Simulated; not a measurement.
Step 1 of the relaxation of W on the Ti site in rock-salt TiC, charge 0: positions (Å) and forces (eV/Å). These are PBE, PAW (plane waves to 420 eV) values and carry that method's errors. 4×4×4 shifted k-points, no spin polarisation. The relaxation began from host sites. No random moves were made, so the site's symmetry is held.

```
64
Lattice="8.6661 0.0000 0.0000 0.0000 8.6661 0.0000 0.0000 0.0000 8.6661" Properties=species:S:1:pos:R:3:forces:R:3 pbc="T T T"
W      0.0000     0.0000     0.0000    0.0000    0.0000    0.0000
Ti     0.0000     2.1665     2.1665    0.0000    0.1942    0.1942
Ti     2.1665     0.0000     2.1665    0.1942    0.0000    0.1942
Ti     2.1665     2.1665     0.0000    0.1942    0.1942    0.0000
C      0.0000     0.0000     2.1665    0.0000    0.0000   -0.2707
C      0.0000     2.1665     0.0000    0.0000   -0.2707    0.0000
C      2.1665     0.0000     0.0000   -0.2707    0.0000    0.0000
C      2.1665     2.1665     2.1665   -0.0689   -0.0689   -0.0689
Ti     0.0000     0.0000     4.3330    0.0000    0.0000    0.0000
Ti     0.0000     2.1665     6.4995    0.0000    0.1942   -0.1942
Ti     2.1665     0.0000     6.4995    0.1942    0.0000   -0.1942
Ti     2.1665     2.1665     4.3330    0.0533    0.0533    0.0000
C      0.0000     0.0000     6.4995    0.0000    0.0000    0.2707
C      0.0000     2.1665     4.3330    0.0000   -0.0254    0.0000
C      2.1665     0.0000     4.3330   -0.0254    0.0000    0.0000
C      2.1665     2.1665     6.4995   -0.0689   -0.0689    0.0689
Ti     0.0000     4.3330     0.0000    0.0000    0.0000    0.0000
Ti     0.0000     6.4995     2.1665    0.0000   -0.1942    0.1942
Ti     2.1665     4.3330     2.1665    0.0533    0.0000    0.0533
Ti     2.1665     6.4995     0.0000    0.1942   -0.1942    0.0000
C      0.0000     4.3330     2.1665    0.0000    0.0000   -0.0254
C      0.0000     6.4995     0.0000    0.0000    0.2707    0.0000
C      2.1665     4.3330     0.0000   -0.0254    0.0000    0.0000
C      2.1665     6.4995     2.1665   -0.0689    0.0689   -0.0689
Ti     0.0000     4.3330     4.3330    0.0000    0.0000    0.0000
Ti     0.0000     6.4995     6.4995    0.0000   -0.1942   -0.1942
Ti     2.1665     4.3330     6.4995    0.0533    0.0000   -0.0533
Ti     2.1665     6.4995     4.3330    0.0533   -0.0533    0.0000
C      0.0000     4.3330     6.4995    0.0000    0.0000    0.0254
C      0.0000     6.4995     4.3330    0.0000    0.0254    0.0000
C      2.1665     4.3330     4.3330   -0.0254    0.0000    0.0000
C      2.1665     6.4995     6.4995   -0.0689    0.0689    0.0689
Ti     4.3330     0.0000     0.0000    0.0000    0.0000    0.0000
Ti     4.3330     2.1665     2.1665    0.0000    0.0533    0.0533
Ti     6.4995     0.0000     2.1665   -0.1942    0.0000    0.1942
Ti     6.4995     2.1665     0.0000   -0.1942    0.1942    0.0000
C      4.3330     0.0000     2.1665    0.0000    0.0000   -0.0254
C      4.3330     2.1665     0.0000    0.0000   -0.0254    0.0000
C      6.4995     0.0000     0.0000    0.2707    0.0000    0.0000
C      6.4995     2.1665     2.1665    0.0689   -0.0689   -0.0689
Ti     4.3330     0.0000     4.3330    0.0000    0.0000    0.0000
Ti     4.3330     2.1665     6.4995    0.0000    0.0533   -0.0533
Ti     6.4995     0.0000     6.4995   -0.1942    0.0000   -0.1942
Ti     6.4995     2.1665     4.3330   -0.0533    0.0533    0.0000
C      4.3330     0.0000     6.4995    0.0000    0.0000    0.0254
C      4.3330     2.1665     4.3330    0.0000   -0.0254    0.0000
C      6.4995     0.0000     4.3330    0.0254    0.0000    0.0000
C      6.4995     2.1665     6.4995    0.0689   -0.0689    0.0689
Ti     4.3330     4.3330     0.0000    0.0000    0.0000    0.0000
Ti     4.3330     6.4995     2.1665    0.0000   -0.0533    0.0533
Ti     6.4995     4.3330     2.1665   -0.0533    0.0000    0.0533
Ti     6.4995     6.4995     0.0000   -0.1942   -0.1942    0.0000
C      4.3330     4.3330     2.1665    0.0000    0.0000   -0.0254
C      4.3330     6.4995     0.0000    0.0000    0.0254    0.0000
C      6.4995     4.3330     0.0000    0.0254    0.0000    0.0000
C      6.4995     6.4995     2.1665    0.0689    0.0689   -0.0689
Ti     4.3330     4.3330     4.3330    0.0000    0.0000    0.0000
Ti     4.3330     6.4995     6.4995    0.0000   -0.0533   -0.0533
Ti     6.4995     4.3330     6.4995   -0.0533    0.0000   -0.0533
Ti     6.4995     6.4995     4.3330   -0.0533   -0.0533    0.0000
C      4.3330     4.3330     6.4995    0.0000    0.0000    0.0254
C      4.3330     6.4995     4.3330    0.0000    0.0254    0.0000
C      6.4995     4.3330     4.3330    0.0254    0.0000    0.0000
C      6.4995     6.4995     6.4995    0.0689    0.0689    0.0689
```

The cell's energy here lies 0.031 eV above the relaxed end, reached after 3 steps.
